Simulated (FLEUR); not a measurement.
FLEUR run on MgSe (F-43m, 2 atoms in the cell): self-consistent single point.

Computed with FLEUR with PBEsol, all-electron FLAPW (FLEUR), scalar-relativistic valence with spin-orbit coupling in second variation.

```
CELL_PARAMETERS angstrom
      0.00000     2.96893     2.96893
      2.96893     0.00000     2.96893
      2.96893     2.96893     0.00000
ATOMIC_POSITIONS crystal
  Mg 0.00000 0.00000 0.00000
  Se 0.25000 0.25000 0.25000
```

Reference input (self-consistent single point, DFT, PBEsol, all-electron FLAPW (FLEUR), scalar-relativistic valence): Kmax = 4.5 1/bohr; GmaxXC = 18 1/bohr; xcFunctional = PBEs; jspins = 1; l_soc = F; mode = hist; fermiSmearingEnergy = 0.0001 Htr; mesh (inpgen div1-3) = 7 7 7; inpgen gamma flag = false; Gmax = 18 1/bohr; numbands = 0; maxIterBroyd = 25. This run's input differs from it in these lines:

```diff
@@ -16,2 +16,3 @@
 &kpt div1=7 div2=7 div3=7 /
+&soc 0.0 0.0 /
 &end /
@@ -29,5 +30,5 @@
       <magnetism jspins="1"/>
-      <soc l_soc="F" theta="0.0" phi="0.0" spav="F"/>
+      <soc l_soc="T" theta="0.0" phi="0.0" spav="F"/>
       <expertModes spex="0" secvar="F"/>
-      <geometryOptimization l_f="T" forcealpha="1.0" forcemix="BFGS" epsdisp="0.00001" epsforce="0.00001"/>
+      <geometryOptimization l_f="F" forcealpha="1.0" forcemix="BFGS" epsdisp="0.00001" epsforce="0.00001"/>
       <ldaU l_linMix="F" mixParam="0.05" spinf="1.0"/>
```

The program printed (abridged):

```
 Iteration:     1   Distance:       5.29349250 me/bohr^3
 Iteration:     2   Distance:       4.86069445 me/bohr^3
 Iteration:     3   Distance:       2.37623434 me/bohr^3
 Iteration:     4   Distance:       0.95273807 me/bohr^3
 Iteration:     5   Distance:       0.93107037 me/bohr^3
   [... 5 lines left out ...]
 Iteration:    11   Distance:       0.00039977 me/bohr^3
 Iteration:    12   Distance:       0.00049067 me/bohr^3
 Iteration:    13   Distance:       0.00001569 me/bohr^3
 Iteration:    14   Distance:       0.00000452 me/bohr^3
 Run finished successfully
 Stop message:
   all done

[file out, last iteration]
             iter=     14
[...]
          total density-effective poten   -4.1980394387E+03
          total charge density-energy d   -1.0241482962E+02
 Updated energy parameters for spin:           1
[...]
 fermi energy and band-weighting factors:
   [... 8 lines left out ...]

[...]
FERMIE:
          first approx. to ef    (T=0)  :   0.109444 htr   (energy of the highest occ. eigenvalue)
          number of occ. states  (T=0)  :       2288
          first approx. to seigv (T=0)  : -59.346339 htr
          sum of weights of occ. states :  26.000000
          sum of semicore charge        :   0.000000 e
FERHIS:  Fermi-Energy by histogram:
          bandgap                     :   0.089018 htr
   [... lines left out ...]
          charge neutrality (T=0)     :   0.000000    (zero if the highest occ. eigenvalue is "entirely" occupied)
 Direct bandgap for spin            1 :    8.9017736105420645E-002  Htr
 ---->    free energy=                     -2628.5734559325 htr
   [... lines left out ...]
 TOTAL FORCE FOR ATOM TYPE=  2  X=  2.805   Y=  2.805   Z=  2.805
                       FX_TOT= 0.000000 FY_TOT= 0.000000 FZ_TOT= 0.000000
No new postions, force convergence required= 0.00001; max force distance= 0.00000
---->    distance of charge densities for spin  1                 it=   14:     0.000005 me/bohr**3
GENERALIZED ANDERSON MIXING: alpha=   0.05000 History-length=13
     ******* it= 14  is completed********
```

The run converged in 14 iterations. 

The starting cell comes from a database of computed structures (which also holds hypothetical and non-ambient phases and stackings), without a prior relaxation at this level. Values depend on the basis (sphere radii, cutoffs, local orbitals), which need not be converged.

These are the values that this program gave, and no reference: the default basis lacks the next d shell.

Cost on one core of a shared machine: roughly 7 min.
